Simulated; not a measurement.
The reference is BP in the zinc blende structure (space group F-43m, No. 216; a = 4.537 Å).

The other end (x = 1) is AlP in the zinc blende structure (space group F-43m, No. 216): 20.56 Å³/atom, gap 1.93 eV.

Method: r2SCAN, PAW, 500 eV (no SOC).

Before the change:

The band gap comes out as 1.41 eV.

Perturbation: Al replaces 25.0 % of the B, ordered in a cell of 8 atoms (starting symmetry P-43m) and fully relaxed.

Starting cell:

```
CELL_PARAMETERS angstrom
     -4.80783     0.00000     0.00000
      0.00000    -4.80783     0.00000
      0.00000     0.00000     4.80783
ATOMIC_POSITIONS crystal
  P  0.25000 0.25000 0.75000
  P  0.75000 0.25000 0.25000
  P  0.25000 0.75000 0.25000
  P  0.75000 0.75000 0.75000
  B  0.00000 0.00000 0.00000
  B  0.50000 0.00000 0.50000
  Al 0.00000 0.50000 0.50000
  B  0.50000 0.50000 0.00000
```

Question: How does this affect the mixing energy?

Answer: The mixing energy comes out as +0.272 eV/atom.

Question: How does this affect the band gap?

Answer: The band gap falls by 0.22 eV to 1.19 eV.

These are small ordered cells, not random alloys; other orderings at the same x differ. Whether these cells are dynamically stable was not tested.
